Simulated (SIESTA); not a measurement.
Worked example: self-consistent single point of BaF2 (Fm-3m, 3 atoms in the cell) in SIESTA.

Method: GGA PBEsol, numerical atomic orbitals TZP, PseudoDojo PBEsol standard norm-conserving potentials (rewritten from UPF to PSML) run with SIESTA.

```xyz
3
Lattice="0.0000 3.0366 3.0366 3.0366 0.0000 3.0366 3.0366 3.0366 0.0000" Properties=species:S:1:pos:R:3 pbc="T T T"
Ba     0.0000     0.0000     0.0000
F      1.5183     1.5183     1.5183
F      4.5549     4.5549     4.5549
```

Reference input (self-consistent single point, DFT, GGA PBE, numerical atomic orbitals TZP, PseudoDojo PBE standard norm-conserving potentials (rewritten from UPF to PSML)): XC.functional = GGA; XC.authors = PBE; potentials = PseudoDojo PBE standard; PAO.BasisSize = TZP; PAO.EnergyShift = 0.005 Ry; MeshCutoff = 350 Ry; kgrid.MonkhorstPack = 8 8 8; OccupationFunction = FD; ElectronicTemperature = 580.23 K; MaxSCFIterations = 150; SCF.Mixer.Method = Pulay; SCF.Mixer.Weight = 0.25. This run's input differs from it in these lines:

```diff
@@ -1,2 +1,2 @@
-# files in the folder: Ba.psml F.psml (PseudoDojo PBE standard)
+# files in the folder: Ba.psml F.psml (PseudoDojo PBEsol standard)
 SystemName  BaF2
@@ -24,3 +24,3 @@
 XC.functional                GGA
-XC.authors                   PBE
+XC.authors                   PBEsol
 PAO.BasisSize                TZP
```

Output, abridged:

```
        iscf     Eharris(eV)        E_KS(eV)     FreeEng(eV)     dDmax    Ef(eV) dHmax(eV)
   scf:    1    -2096.750682    -2101.631495    -2101.631495  3.190562 -8.674818  7.385370
   scf:    2    -2104.153116    -2103.082270    -2103.082270  1.130765 -8.634105  2.948743
   scf:    3    -2103.424472    -2103.348495    -2103.348495  0.948535 -8.777292  0.185778
   scf:    4    -2103.338828    -2103.348965    -2103.348965  0.170879 -6.361126  0.421612
   scf:    5    -2103.222787    -2103.294678    -2103.294678  0.277301 -8.897665  1.342035
   scf:    6    -2103.379671    -2103.354773    -2103.354773  0.384967 -6.321341  0.033945
   scf:    7    -2103.354750    -2103.354795    -2103.354795  0.015626 -6.315671  0.022773
   scf:    8    -2103.354820    -2103.354813    -2103.354813  0.006227 -6.318809  0.000618
mix: Pulay -- inversion failed, > SVD [rank/size] 4 / 7
   scf:    9    -2103.354813    -2103.354813    -2103.354813  0.000145 -6.318882  0.000076
mix: Pulay -- inversion failed, > SVD [rank/size] 3 / 7
   scf:   10    -2103.354813    -2103.354813    -2103.354813  0.000022 -6.318887  0.000003
SCF Convergence by DM+H criterion
max |DM_out - DM_in|         :     0.0000217408
max |H_out - H_in|      (eV) :     0.0000032272
SCF cycle converged after 10 iterations

Using DM_out to compute the final energy and forces

siesta: E_KS(eV) =            -2103.3548

siesta: E_KS - E_eggbox =     -2103.3548

siesta: Atomic forces (eV/Ang):
     1   -0.000000   -0.000000   -0.000000
     2    0.000020    0.000020    0.000020
     3   -0.000020   -0.000020   -0.000020
   Tot    0.000000    0.000000    0.000000
   Max    0.000020
   Res    0.000016    sqrt( Sum f_i^2 / 3N )
   Max    0.000020    constrained

Stress tensor Voigt[x,y,z,yz,xz,xy] (kbar):      -22.73      -22.73      -22.73       -0.03       -0.03       -0.03
(Free)E + p*V (eV/cell)    -2102.5604
Target enthalpy (eV/cell)    -2103.3548

   [... lines left out ...]
siesta: FreeEng =     -2103.354813
siesta: Cell volume =         56.000610 Ang**3
siesta:          22.72872665         22.73043199  kBar
   [... lines left out ...]

              0.002
   3  7.696   1.898  -0.101   0.108   2.498   2.498   2.498  -0.201  -0.201
             -0.201  -0.369  -0.369  -0.369   0.000   0.000   0.002   0.000

              0.002

mulliken: Qtot =       24.000

Mulliken Atomic Populations:
Atom #   charge [q] valence [e]  Species
     1     1.392922    8.607078  Ba
     2    -0.696461    7.696461  F
     3    -0.696461    7.696461  F
 Total     0.000000
```

The run converged in 10 iterations. Against the reference run the pressure goes from 5.74 to 2.27 GPa and the gap on the mesh goes from 6.554 to 6.422 eV.

The starting cell comes from a database of computed structures (which also holds hypothetical and non-ambient phases and stackings), without a prior relaxation at this level. Its lattice was rescaled by a random factor within 2.5 % of one. Values carry the incompleteness of an atom-centred basis. The basis of the alkali or alkaline-earth atoms may lack their empty d shell, which can raise the gap.
